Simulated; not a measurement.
Relaxed 32-atom cells of (Al,In)As in the zinc blende type, of low symmetry and near-random order, with the end members in the same type and cell. Here −b is the interaction parameter Ω of a regular solution. Left out are ordered and sheared cells and those that changed their type; one cell stands for each fraction.

These are PBE (plane waves to 420 eV, PAW) values and carry that method's errors. Spin–orbit coupling is left out; PBE gaps are too small against experiment.

| cell | fraction of In | mixing enthalpy (meV a mixed site) |
|---|---|---|
| AlAs | 0 | 0 |
| Al3InAs4 | 0.2500 | 19 |
| AlInAs2 | 0.5000 | 25 |
| AlIn3As4 | 0.7500 | withheld |
| InAs | 1 | 0 |

Task: Fit y = y0 + (y1 − y0) x − b x (1 − x), with y0 and y1 the end rows to the rows shown by least squares, with x the second column and y the third, and predict the withheld row.

Result: The fit gives b = -100, with a root-mean-square miss of 0.1 on the rows shown. At x = 0.7500 it predicts 19; the run gives 20, a miss of -1.
